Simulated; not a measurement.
```
CELL_PARAMETERS angstrom
      2.51159     0.00000     0.00000
     -1.25580     2.17510     0.00000
      0.00000     0.00000    22.91106
ATOMIC_POSITIONS crystal
  C  0.00000 0.00000 0.99948
  C  0.00000 0.00000 0.06694
  C  0.33333 0.66667 0.08964
  C  0.33333 0.66667 0.15805
  C  0.00000 0.00000 0.18092
  C  0.00000 0.00000 0.24927
  C  0.33333 0.66667 0.27216
  C  0.33333 0.66667 0.34050
  C  0.00000 0.00000 0.36339
  C  0.00000 0.00000 0.43174
  C  0.33333 0.66667 0.45463
  C  0.33333 0.66667 0.52297
  C  0.00000 0.00000 0.54586
  C  0.00000 0.00000 0.61420
  C  0.33333 0.66667 0.63709
  C  0.33333 0.66667 0.70544
  C  0.00000 0.00000 0.72831
  C  0.00000 0.00000 0.79672
  C  0.33333 0.66667 0.81943
  C  0.33333 0.66667 0.88688
  C  0.66667 0.33333 0.90943
  C  0.66667 0.33333 0.97693
```

The numbers are results of PBE (plane waves to 420 eV, PAW), not measurements. Scalar-relativistic, without spin–orbit coupling; PBE gaps are too small against experiment. Its k-point mesh 9×9×2, Fermi–Dirac width 0.01 eV.

### Question
This stack holds a planar fault. Which, and at what energy?

### Answer
1 × E fault in 2H of C (in a parent form that need not be the stable one), layers chhhhhhhhcc; about -455 mJ/m² each.
